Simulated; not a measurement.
A computed series for CdSiP2: response to strain

Start from CdSiP$_{2}$ in the chalcopyrite structure (space group I-42d, No. 122; a = 5.724 Å, c = 10.582 Å). Axes: x, y, z lie along a, b, c of the conventional cell.

Strains are applied to the cell and any free atomic positions relax; under biaxial strain the out-of-plane vector relaxes too.

Level of theory: PBE/PAW, no SOC.

| biaxial strain, plane normal [001], relaxed out of plane (%) | band gap (eV) |
|---|---|
| -1.65 | 1.58 |
| -0.99 | ? |
| -0.49 | 1.47 |
| 0 | 1.42 |

### Question
Fit E_g = E₀ + Dε (ε in %) to the rows shown and predict the withheld row.

### Answer
Least squares on the printed values gives E₀ = 1.42 eV, D = -96.6 meV per % of strain (largest residual 0.00 eV); this predicts 1.52 eV, and the run gives 1.51 eV, in agreement.

No phonon test of stability was made.
